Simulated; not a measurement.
A structure of (Al,Ga)2O3 alloy cell Al5Ga3O12 (corundum start) off equilibrium:

```
CELL_PARAMETERS angstrom
      7.35426     4.24602    -0.00002
     -2.45138     4.24596     0.00000
     -0.00004    -0.00001    13.30867
ATOMIC_POSITIONS crystal
  Ga 0.00026 0.00023 0.86166
  Ga 0.49974 0.49977 0.86194
  Ga 0.33326 0.00020 0.19270
  Al 0.16673 0.50073 0.51211
  Al 0.83340 0.49980 0.18871
  Al 0.66657 0.99936 0.51193
  Al 0.99883 0.99927 0.35136
  Al 0.50117 0.50068 0.35172
  Ga 0.33332 0.00003 0.68667
  Al 0.16603 0.49958 0.02214
  Ga 0.83335 0.49995 0.68688
  Al 0.66746 0.00037 0.02237
  Al 0.99826 0.99959 0.14842
  Al 0.50169 0.50046 0.14784
  Al 0.33327 0.00026 0.47698
  Ga 0.16683 0.49997 0.81336
  Al 0.83335 0.49974 0.47755
  Ga 0.66648 0.00006 0.81333
  Ga 0.99990 0.99994 0.63905
  Ga 0.50010 0.50006 0.63893
  Al 0.33338 0.99956 0.98922
  Al 0.16415 0.49844 0.31317
  Al 0.83329 0.50046 0.98836
  Al 0.66916 0.00158 0.31212
  O  0.01359 0.65194 0.41365
  O  0.51399 0.15218 0.41241
  O  0.34898 0.65085 0.74960
  O  0.17685 0.15290 0.08503
  O  0.84883 0.15062 0.74975
  O  0.68158 0.65357 0.08693
  O  0.81921 0.15239 0.41309
  O  0.31906 0.65421 0.41291
  O  0.15086 0.15132 0.74959
  O  0.98580 0.65221 0.08709
  O  0.65099 0.65122 0.74975
  O  0.48844 0.15681 0.08486
  O  0.98868 0.35615 0.57538
  O  0.48845 0.85657 0.57523
  O  0.31539 0.33690 0.92376
  O  0.14533 0.84242 0.25116
  O  0.81625 0.83913 0.92456
  O  0.65242 0.34597 0.24980
  O  0.82751 0.80456 0.57560
  O  0.32755 0.30484 0.57499
  O  0.17285 0.80437 0.92433
  O  0.99973 0.30311 0.25009
  O  0.67337 0.30505 0.92391
  O  0.50715 0.79926 0.25089
  O  0.18389 0.83953 0.57532
  O  0.68391 0.33842 0.57528
  O  0.51163 0.85683 0.92432
  O  0.34786 0.36170 0.25080
  O  0.01061 0.35776 0.92390
  O  0.84739 0.84755 0.25024
  O  0.16662 0.19464 0.41228
  O  0.66750 0.69451 0.41373
  O  0.50011 0.19807 0.74956
  O  0.33469 0.68944 0.08490
  O  0.00023 0.69796 0.74976
  O  0.83273 0.19495 0.08704
```

Calculation: PBE (plane waves to 420 eV, PAW). Scalar-relativistic, without spin–orbit coupling. Its k-point mesh 3×4×2, Fermi–Dirac width 0.01 eV.

Task: What forces act on the atoms (eV/Å, in the order given), and what is the pressure?

Result: 
```csv
atom,Fx,Fy,Fz
Ga1,0.004,-0.003,-0.199
Ga2,-0.003,0.004,-0.208
Ga3,0.000,-0.002,0.156
Al4,0.004,0.011,0.111
Al5,0.000,0.002,-0.034
Al6,0.002,-0.014,0.102
Al7,0.041,-0.005,-0.063
Al8,-0.042,0.004,-0.073
Ga9,-0.001,-0.002,-0.004
Al10,-0.012,0.004,-0.018
Ga11,-0.001,0.003,0.008
Al12,-0.005,-0.010,-0.044
Al13,0.024,0.014,0.060
Al14,-0.016,-0.020,0.092
Al15,0.015,0.006,0.103
Ga16,-0.002,0.006,-0.068
Al17,-0.012,-0.003,0.108
Ga18,0.002,-0.006,-0.058
Ga19,0.000,0.000,0.129
Ga20,-0.001,-0.001,0.126
Al21,0.006,0.000,-0.061
Al22,0.032,0.068,-0.066
Al23,0.003,0.001,-0.061
Al24,-0.042,-0.067,-0.013
O25,-0.082,0.000,-0.015
O26,-0.076,0.018,-0.001
O27,0.028,-0.003,0.032
O28,-0.108,-0.031,-0.068
O29,0.033,0.004,0.026
O30,-0.046,-0.014,-0.026
O31,0.050,0.068,-0.015
O32,0.044,0.058,0.012
O33,-0.011,-0.025,0.029
O34,-0.002,0.044,-0.018
O35,-0.018,-0.027,0.028
O36,0.023,0.104,-0.071
O37,0.016,-0.043,0.019
O38,0.009,-0.049,0.038
O39,0.006,0.083,-0.040
O40,0.024,-0.025,0.037
O41,0.013,0.055,-0.033
O42,0.114,0.028,0.012
O43,0.036,0.033,0.033
O44,0.032,0.034,0.024
O45,-0.063,-0.041,-0.052
O46,-0.076,0.044,0.012
O47,-0.064,-0.014,-0.019
O48,0.004,0.082,0.036
O49,-0.050,0.013,0.029
O50,-0.046,0.012,0.031
O51,0.055,-0.040,-0.048
O52,-0.032,-0.034,0.048
O53,0.055,-0.044,-0.015
O54,-0.028,-0.093,-0.011
O55,0.028,-0.068,0.012
O56,0.031,-0.075,-0.019
O57,-0.017,0.025,0.030
O58,0.074,-0.072,-0.089
O59,-0.014,0.026,0.029
O60,0.062,-0.027,0.000
```

Pressure: 0.24 GPa.
